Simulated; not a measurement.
V_Zr+V_N in rock-salt ZrN (start: the Zr site; N 2.30 Å away; 64-site cell, 4×4×4 shifted sampling), charge 0. Method: PBE, PAW (plane waves to 420 eV).

```yaml
total_energy_of_the_defect_cell: -141708.2718 eV
total_energy_of_the_perfect_cell: -146282.1566 eV
"μ(Zr) in hcp Zr, atoms added −1": -4183.8354 eV
"μ(N) in N2 molecule in a box, atoms added −1": -384.0131 eV
"Δμ(Zr), N-rich": -3.464 eV
"Δμ(N), N-rich": 0.000 eV
```

Q: Work out the formation energy.

A: E_f = E(defect) − E(perfect) − Σ n μ = 4573.885 − (4571.312) = 2.57 eV.
